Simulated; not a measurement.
Starting structure for the (10-10) surface of hcp Tl in its 1x1 cell, outermost plane spacing 1.03 Å in the ideal cut.

```yaml
crystal:
  lattice:
    - [3.57896, 0.00000, 0.00000]
    - [0.00000, 5.66739, 0.00000]
    - [0.00000, 0.00000, 26.50000]
  atoms:
    - { symbol: Tl, position: [0.50000, 0.25000, 0.30506] }
    - { symbol: Tl, position: [0.00000, 0.75000, 0.34405] }
    - { symbol: Tl, position: [0.00000, 0.25000, 0.42203] }
    - { symbol: Tl, position: [0.50000, 0.75000, 0.46101] }
    - { symbol: Tl, position: [0.50000, 0.25000, 0.53899] }
    - { symbol: Tl, position: [0.00000, 0.75000, 0.57797] }
    - { symbol: Tl, position: [0.00000, 0.25000, 0.65595] }
    - { symbol: Tl, position: [0.50000, 0.75000, 0.69494] }
```

Computed with PBE (plane waves to 420 eV, PAW).

Model: 8-atom slab, 10.3 Å thick at the start (thin: gaps and levels are the slab's own), 11x7x1 mesh, Fermi-Dirac 0.1 eV, dipole correction, all atoms relaxed; symmetry of the start imposed; no spin, no spin-orbit, no U.

Q: Which atoms move most when this structure relaxes, how far, and what energy is gained?

A: the energy falls by 0.020 eV. Moves over a fifth of the largest (Å, atoms counted from 1):

```csv
atom,Δx,Δy,Δz
Tl1,0.00,0.00,0.18
Tl8,0.00,0.00,-0.18
Tl3,0.00,0.00,0.10
Tl6,0.00,0.00,-0.10
Tl4,0.00,0.00,-0.04
Tl5,0.00,0.00,0.04
```

Path of the relaxation:

```
step  E − E_final (eV)  largest force component (eV/Å)
----  ----------------  ------------------------------
1                0.020                           0.093
2                0.008                           0.058
3                0.000                           0.006
```
